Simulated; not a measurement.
Ti under a change: tensor shear ε_xy = +0.60 %

Start from Ti (space group P6/mmm, No. 191; a = 4.568 Å, c = 2.826 Å; a cell from a computed database, its experimental status unchecked; relaxed with 0.1 eV smearing). Axes: x lies along a and z along c of the hexagonal cell.

Now apply this change: tensor shear ε_xy = +0.60 % (engineering shear γ = 0.0120), atoms relaxed at fixed cell.

Computed with Kohn–Sham DFT with the r2SCAN functional, run with PAW and 500 eV plane waves, no spin-orbit coupling, earlier PAW set. Γ-centred 15×15×20 mesh, Fermi–Dirac width 0.1 eV.

```tsv
quantity	base	changed	shift
space group	P6/mmm (No. 191)	P2/m (No. 10)	–
energy relative to the base (free energy F)	0 meV/atom	+0.5 meV/atom	+0.5 meV/atom
pressure (mean of the normal stresses, compression positive)	0.0 GPa	0.0 GPa	0.0 GPa
band gap	zero	zero	–
stress (xx, yy, zz, yz, xz, xy; compression positive)	–	(0.0, 0.0, 0.0, 0.0, 0.0, -0.7) GPa	–
```

The cells carry an imposed strain or load. Stability against distortions was not tested. The final runs are not spin-polarised. This is not the structure that Ti has at room temperature and ambient pressure.
